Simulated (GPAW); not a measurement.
Input and output of a self-consistent single point for RbH (Fm-3m, 2 atoms in the cell) (GPAW).

Level of theory: PBEsol, GPAW PAW datasets PBEsol (made by gpaw-setup) (plane waves; GPAW).

The change in words: lattice scaled by 0.98. Reference geometry:
```
RbH
1.0
    0.00000     3.00408     3.00408
    3.00408     0.00000     3.00408
    3.00408     3.00408     0.00000
Rb H
1 1
Cartesian
  3.00408   3.00408   3.00408
  0.00000   0.00000   0.00000
```

Reference input (self-consistent single point, DFT PBEsol, plane waves, GPAW PAW datasets PBEsol (made by gpaw-setup)): mode = pw; ecut = 800 eV; xc = PBEsol; kpts = 5 5 5; mesh shift (steps) = 0 0 0; occupations.name = fixed-uniform; nbands = -6; convergence.bands = -4; symmetry.symmorphic = false; symmetry.tolerance = 0.0005; maxiter = 120. This run's input differs from it in these lines:

```diff
@@ -5,5 +5,5 @@
 atoms = Atoms(['Rb', 'H'],
-              cell=[[0.000000, 3.004080, 3.004080],
-                    [3.004080, 0.000000, 3.004080],
-                    [3.004080, 3.004080, 0.000000]],
+              cell=[[0.000000, 2.943998, 2.943998],
+                    [2.943998, 0.000000, 2.943998],
+                    [2.943998, 2.943998, 0.000000]],
               scaled_positions=[[0.500000, 0.500000, 0.500000],
```

Output (repeated stretches shortened):

```
     iter     time        total  log10-change:
                         energy   eigst   dens
iter:   1 --:--:--    -5.628092   +1.68
iter:   2 --:--:--    -5.474918   +0.28  -0.97
iter:   3 --:--:--    -4.721973   -0.45  -1.00
iter:   4 --:--:--    -4.720898   -0.95  -1.58
iter:   5 --:--:--    -4.735954   -2.13  -1.58
iter:   6 --:--:--    -4.733975   -2.69  -2.20
iter:   7 --:--:--    -4.733456c  -3.45  -2.34
iter:   8 --:--:--    -4.733040c  -3.94  -2.68
iter:   9 --:--:--    -4.733022c  -4.50  -3.13
iter:  10 --:--:--    -4.733022c  -5.70  -3.27
iter:  11 --:--:--    -4.733025c  -6.19  -3.46
iter:  12 --:--:--    -4.733025c  -7.58c -4.50c
Converged after 12 iterations.

Dipole moment: (-0.000000, 0.000000, 0.000000) |e|*Ang

Energy contributions relative to reference atoms: (reference = -81065.176132)

Kinetic:         +5.172296
Potential:       -4.595166
External:        +0.000000
XC:              -5.283130
Entropy (-ST):   +0.000000
Local:           -0.027025
SIC:             +0.000000
--------------------------
Free energy:     -4.733025
Extrapolated:    -4.733025

Showing only first 2 kpts
 Kpt  Band  Eigenvalues  Occupancy
  0     3     -8.70964    2.00000
  0     4     -0.83744    2.00000
  0     5      8.05243    0.00000
  0     6      8.05243    0.00000

  1     3     -8.78073    2.00000
  1     4     -0.13725    2.00000
  1     5      6.60840    0.00000
  1     6      6.84072    0.00000

Fermi level: 2.67209

Gap: 3.292 eV
Transition (v -> c):
   [... lines left out ...]
Direct/indirect transitions are different
Direct gap: 3.349 eV
Transition at: (s=0, k=9, n=4, [0.40, 0.40, 0.40])
Energy (eV): -4.733025

Forces in eV/Ang:
  0 Rb    0.00000   -0.00000   -0.00000
  1 H    -0.00000    0.00000    0.00000

Stress tensor:
    -0.001632     0.000000    -0.000000
     0.000000    -0.001632    -0.000000
    -0.000000    -0.000000    -0.001632
Stress (GPa, Voigt): [-0.2615 -0.2615 -0.2615 -0.     -0.      0.    ]
```

The run converged in 12 iterations. GPAW prints stress with tension positive. Against the reference run the free energy drops by 1.0 meV/atom, the pressure goes from -0.46 to 0.26 GPa and the gap on the mesh goes from 3.274 to 3.292 eV.

The starting cell comes from a database of computed structures (which also holds hypothetical and non-ambient phases and stackings), without a prior relaxation at this level. For this run, on top of that: lattice scaled by 0.98.
